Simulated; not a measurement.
The reference is BaTe in the rock salt structure (space group Fm-3m, No. 225; a = 6.9414 Å).

One thing is altered: a hydrostatic pressure of 3 GPa.

Levels (PAW): PBEsol (420 eV, spin-orbit coupling left out); PBEsol+SOC (420 eV, spin-orbit coupling included).

The geometry is relaxed with PBEsol.

| Quantity | Result |
|---|---|
| PBEsol electron mass | 1.3 mₑ along k, 0.23 mₑ across (at X) |
| PBEsol lowest conduction level above the VBM at special points | X 1.27 eV; K 2.45 eV; U 2.45 eV; Γ 2.88 eV |

### Question
What does PBEsol+SOC give at this geometry for the hole mass, electron mass and lowest conduction level above the VBM at special points?

### Answer
The hole mass (degenerate bands, along [100]) is 0.17, 1.0 mₑ (at Γ); the electron mass stays 1.3 mₑ along k, 0.23 mₑ across (at X); the lowest conduction level above the VBM at special points goes from X 1.27 eV; K 2.45 eV; U 2.45 eV; Γ 2.88 eV to X 0.99 eV; K 2.17 eV; U 2.17 eV; Γ 2.57 eV. The threefold valence maximum splits by Δso ≈ 0.90 eV.

Single points use the geometry relaxed with PBEsol. The spin-orbit shifts are approximate. Spin-orbit coupling, missing from the scalar runs, can matter with Te. The levels and masses belong to the bands next to the band gap. Load acts through the strain it causes; cell and atoms are relaxed under it. Masses are band curvatures over ±0.01 Å⁻¹ around the edge. Along k means along the line from Γ to the band edge. Whether these cells are dynamically stable was not tested.
